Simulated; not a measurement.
Unnamed-code run on LaAsRh (I4_1md, 6 atoms in the cell): self-consistent single point.

Computed with LDA (PW92), PAW files made with PBE (plane waves; the unnamed code).

```yaml
crystal:
  lattice:
    - [-2.08248, 2.08248, 7.41290]
    - [2.08248, -2.08248, 7.41290]
    - [2.08248, 2.08248, -7.41290]
  atoms:
    - { symbol: La, position: [0.16910, 0.16910, 0.00000] }
    - { symbol: La, position: [0.91910, 0.41910, 0.50000] }
    - { symbol: As, position: [0.75006, 0.75006, 0.00000] }
    - { symbol: As, position: [0.50006, 0.00006, 0.50000] }
    - { symbol: Rh, position: [0.33493, 0.83493, 0.50000] }
    - { symbol: Rh, position: [0.58493, 0.58493, 0.00000] }
```

Reference input (self-consistent single point, DFT, PBEsol, plane waves, PAW files made with PBE): kpoints.mp_grid.grid = 5 5 5; hamiltonian.xc = pbesol; hamiltonian.pseudopotentials = {kind: paw} (an earlier, softer set of the program's PAW files); scf.occupations.method = fermi_dirac; scf.occupations.width = 0.1 eV. This run's input differs from it in these lines:

Unnamed-code input:
```diff
@@ -15,3 +15,3 @@
 hamiltonian:
-  xc: pbesol
+  xc: lda
   pseudopotentials: { paw: { folder: ./paw }, kind: paw }
```

Log, with long lists cut:

```
SCF iter   1: F=—  HF=-34275.941446 eV  |F-HF|=—  |Δ(HF+E_count)|=         —  Δρ=3.06e-1  dr2=2.33e2  ethr=3.10e-3  ⟨swp⟩=5.8  Hψ=6924  notcnv=0
all-band conjugate gradients solve this SCF's bands
automatic band count: the SCF goes on with 61 bands, as 52 were too few: the levels above may hold too much charge
preconditioner: auto → Kerker (q_TF=auto, 2.551 Å⁻¹)
SCF iter   2: F=—  HF=-34267.555852 eV  |F-HF|=—  |Δ(HF+E_count)|=    8.39e0  Δρ=1.58e-1  dr2=5.91e1  ethr=3.10e-3  ⟨swp⟩=3.0  Hψ=2424  notcnv=0
   [... lines left out ...]
SCF iter   8: F=—  HF=-34264.239892 eV  |F-HF|=—  |Δ(HF+E_count)|=   2.52e-3  Δρ=2.27e-4  dr2=8.44e-5  ethr=1.00e-5  ⟨swp⟩=2.5  Hψ=1961  notcnv=0  defer=1
SCF iter   9: F=—  HF=-34264.239854 eV  |F-HF|=—  |Δ(HF+E_count)|=   3.83e-5  Δρ=6.92e-5  dr2=9.45e-6  ethr=9.81e-8  ⟨swp⟩=2.0  Hψ=1754  notcnv=0
SCF iter  10: F=—  HF=-34264.239851 eV  |F-HF|=—  |Δ(HF+E_count)|=   3.21e-6  Δρ=1.70e-5  dr2=7.88e-7  ethr=1.10e-8  ⟨swp⟩=2.0  Hψ=1724  notcnv=0
SCF iter  11: F=-34264.239850 eV  HF=-34264.239850 eV  |F-HF|=5.93e-8  |Δ(HF+E_count)|=   4.06e-7  Δρ=6.79e-6  dr2=8.67e-8  ethr=1.16e-10  ⟨swp⟩=8.6  Hψ=5507  notcnv=0
SCF 1 converged in 11 iterations: F = -34264.239850 eV  dr2 = 8.67e-8
Free energy (F): -34264.239850 eV
Internal energy: -34264.120459 eV  (E = F + TS)
E sigma→0 (E₀):  -34264.180154 eV
Entropy (-TS):   -0.119391 eV (-19.899 meV/atom)
Fermi energy:    14.174491 eV
--- Forces (eV/Å), atoms counted from 1 ---
  atom   1  La     0.00000000    -0.00000000     0.03034504
  atom   2  La     0.00000000     0.00000000     0.03034504
  atom   3  As    -0.00000000    -0.00000000    -0.06439225
  atom   4  As     0.00000000     0.00000000    -0.06439225
  atom   5  Rh    -0.00000000     0.00000000     0.03406084
  atom   6  Rh     0.00000000     0.00000000     0.03406084
--- Stress (GPa, compression-positive) ---
       -2.813510       0.000000       0.000000
        0.000000      -2.813510       0.000000
        0.000000       0.000000      -3.004480
  P = ⅓ Tr σ = -2.8772 GPa (-28.772 kbar)
  The stress holds the Pulay correction. Without it, at fixed plane waves, as pw.x and ABINIT print it: P = -2.9126 GPa
```

The run converged in 11 iterations. Against the reference run the pressure goes from -0.19 to -2.88 GPa and the largest force hardly changes (0.065 to 0.064 eV/Å).

The starting cell comes from a database of computed structures (which also holds hypothetical and non-ambient phases and stackings), without a prior relaxation at this level. Its lattice was rescaled by a random factor within 2.5 % of one. Spin polarisation is off. The unnamed code's pressure includes its estimate of the finite-basis (Pulay) stress.
